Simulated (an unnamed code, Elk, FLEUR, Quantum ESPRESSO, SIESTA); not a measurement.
## Code comparison for LuIr2 (Fd-3m, 6 atoms in the cell)

Self-consistent single point, at a second geometry (lattice scaled by 0.98). First geometry:

```
CELL_PARAMETERS angstrom
      0.00000     3.68894     3.68894
      3.68894     0.00000     3.68894
      3.68894     3.68894     0.00000
ATOMIC_POSITIONS crystal
  Lu 0.75000 0.75000 0.75000
  Lu 0.50000 0.50000 0.50000
  Ir 0.12500 0.62500 0.12500
  Ir 0.12500 0.12500 0.12500
  Ir 0.62500 0.12500 0.12500
  Ir 0.12500 0.12500 0.62500
```

Shared settings, as the unnamed code writes them: kpoints.mp_grid.grid = 6 6 6; scf.occupations.method = fermi_dirac; scf.occupations.width = 0.136 eV. Potentials and cutoffs stand in the table.

```tsv
code	model	ΔF from the first geometry (meV/atom)	pressure (GPa)	cutoff
FLEUR	PBEsol, all-electron FLAPW (FLEUR), scalar-relativistic valence	85.9	–	Kmax 4.4 1/bohr
Elk	PBEsol, all-electron FP-LAPW, Elk's shipped species files, APW+lo basis with extra local orbitals	71.2	–	rgkmax 7.5
SIESTA	GGA PBEsol, numerical atomic orbitals TZP, PseudoDojo PBEsol standard norm-conserving potentials (rewritten from UPF to PSML)	69.0	20.70	grid 350 Ry
unnamed code	PBEsol, PAW files made with PBE	80.7	22.21	default
Quantum ESPRESSO	PBEsol, SSSP 1.1.2 efficiency (PBE) pseudopotentials	84.9	22.75	50 Ry
```

A dash marks a value that a program does not give, or that is left out as unsure.

On the unnamed code's run: spin-orbit coupling is off. Spin polarisation is off.

The spread over the programs that give each value: ΔF from the first geometry within 16.9 meV/atom; pressure within 2.05 GPa.

SIESTA uses small atom-centred bases, whose incompleteness enters pressures, forces and empty levels differently from a plane-wave cutoff. FLEUR and Elk treat all electrons, but the usual bases taken here (sphere radii, linearisation, local orbitals, empty states) were not tested for convergence, so the values are no reference for the others. The unnamed code's pressure is given at a fixed set of plane waves, as the other plane-wave codes print theirs; with its correction for the finite basis it is 22.31 GPa. In the pressure, SIESTA (by 1.78) lies more than 1 GPa from the median of the plane-wave programs.

The starting cell comes from a database of computed structures (which also holds hypothetical and non-ambient phases and stackings), without a prior relaxation at this level. Its lattice was rescaled by a random factor within 2.5 % of one. For this run, on top of that: lattice scaled by 0.98.

Keys are those of the unnamed code.
